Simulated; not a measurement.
# Hypothetical diamond Ti: thickness series

The reference is Ti in the diamond structure (space group Fd-3m, No. 227; a = 5.679 Å; a hypothetical phase, not in the database extracts checked). Axes: x, y, z lie along the cube axes.

Free-standing slabs (2 atom(s) a layer) normal to [110] with 15 Å of vacuum; in-plane cell held at bulk. The atoms were relaxed from their diamond positions, and each slab kept the space group of its start.

Method: DFT with PBE, PAW potentials and a 420 eV plane-wave cutoff, no spin-orbit coupling.

Notes on the quantities. layer's space group: with vacuum.

| variant | layer's space group | shortest interatomic distance | thickness between the outermost nuclei |
|---|---|---|---|
| base | – | 2.459 Å | – |
| 1 layer | Pmma (No. 51) | 2.235 Å | – |
| 2 layers | Pmna (No. 53) | 2.073 Å | 1.86 Å |
| 3 layers | Pmma (No. 51) | 2.165 Å | 3.14 Å |
| 4 layers | Pmna (No. 53) | 2.362 Å | 3.03 Å |
| 5 layers | Pmma (No. 51) | 2.086 Å | 5.59 Å |
| 6 layers | Pmna (No. 53) | 2.263 Å | 7.06 Å |
| 7 layers | Pmma (No. 51) | 2.190 Å | 8.60 Å |

The shortest distance follows no steady trend with the number of layers. The slab of 4 layers even ends thinner than that of 3 layers, so it has collapsed far from the diamond stacking.

Whether these cells are dynamically stable was not tested. All final runs are without spin polarisation. Ti has a high density of states at the Fermi level and may be magnetic at this level.
